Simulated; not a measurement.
# Response to strain in SnO2

The parent structure is SnO₂ in the rutile structure (space group P4_2/mnm, No. 136; a = 4.828 Å, c = 3.238 Å). Axes: x, y, z lie along a, b, c of the conventional cell.

Strains are applied to the cell and any free atomic positions relax.

Computed with plane-wave PAW DFT at the PBE level (unnamed code 420 eV), scalar-relativistic without spin-orbit coupling.

Notes on the quantities. energy relative to the base: free energy F; pressure: mean of the normal stresses, compression positive.

```tsv
change	energy relative to the base	pressure	band gap	volume per atom
base	0 meV/atom	0.00 GPa	0.68 eV	12.58 Å³
tensor shear ε_xz = +1.00 %	…	0.03 GPa	0.68 eV	12.58 Å³
tensor shear ε_xz = +0.33 %	+0.2 meV/atom	0.00 GPa	0.68 eV	12.58 Å³
tensor shear ε_xz = +2.00 %	+5.3 meV/atom	…	0.67 eV	12.57 Å³
tensor shear ε_xz = +0.67 %	…	0.01 GPa	0.68 eV	12.58 Å³
tensor shear ε_xz = +1.33 %	+2.4 meV/atom	0.05 GPa	0.68 eV	12.58 Å³
```

Question: Complete the table.

Answer: 
- tensor shear ε_xz = +1.00 %, energy relative to the base: +1.3 meV/atom
- tensor shear ε_xz = +2.00 %, pressure: 0.12 GPa
- tensor shear ε_xz = +0.67 %, energy relative to the base: +0.6 meV/atom

Semilocal Kohn–Sham gaps tend to fall short of experiment. No phonon test of stability was made.
